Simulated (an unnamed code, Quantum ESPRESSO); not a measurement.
An unnamed-code input for a self-consistent single point of Br (P1, 4 atoms in the cell) (DFT, PBE, plane waves, PAW files):

Unnamed-code input:
```yaml
crystal:
  lattice:
    - [2.25590400, -3.35867900, 0.00000000]
    - [2.25590400, 3.35867900, 0.00000000]
    - [0.00000000, 0.00000000, 8.78191200]
  atoms:
    - { symbol: Br, position_ang: [3.90611131, 0.04004217, 7.82092493] }
    - { symbol: Br, position_ang: [2.83429523, -0.01054625, 3.38954579] }
    - { symbol: Br, position_ang: [1.67867456, -0.03770789, 5.39995378] }
    - { symbol: Br, position_ang: [0.60453490, 0.00820525, 0.95339949] }
kpoints:
  mp_grid: { grid: [5, 5, 2] }
hamiltonian:
  xc: pbe
  pseudopotentials: { paw: { folder: ./paw }, kind: paw }
scf:
  occupations: { method: fermi_dirac, width: 0.02 eV }
output:
  forces: true
  eigenvalues: true
  stress: true
```

Q: Translate this input to Quantum ESPRESSO.

A: This is the input that was run; spellings and numerical settings could be chosen otherwise.

```fortran
&control
  calculation = 'scf',
  prefix = 'scf',
  outdir = './work',
  pseudo_dir = './',
  verbosity = 'high',
  tprnfor = .true.,
  tstress = .true.,
/
&system
  ibrav = 0,
  nat = 4,
  ntyp = 1,
  ecutwfc = 50,
  occupations = 'smearing',
  smearing = 'fd',
  degauss = 0.00147,
/
&electrons
  conv_thr = 1e-8,
/
ATOMIC_SPECIES
Br    79.9040  Br.upf
CELL_PARAMETERS angstrom
   2.255904000    -3.358679000     0.000000000
   2.255904000     3.358679000     0.000000000
   0.000000000     0.000000000     8.781912000
ATOMIC_POSITIONS bohr
Br    7.381480591    0.075668737   14.779406166
Br    5.356041734   -0.019929528    6.405313235
Br    3.172235178   -0.071257583   10.204433728
Br    1.142405390    0.015505681    1.801663932
K_POINTS automatic
5 5 2  0 0 0
```

Basis settings and potentials, where a program has them, do not carry over. This input uses DFT, PBE, plane waves, PseudoDojo standard norm-conserving (PBE) pseudopotentials.

The starting cell has typed, rounded lattice constants, without a prior relaxation at this level. Its lattice was rescaled by a random factor within 2.5 % of one. For this run, on top of that: atoms moved at random.
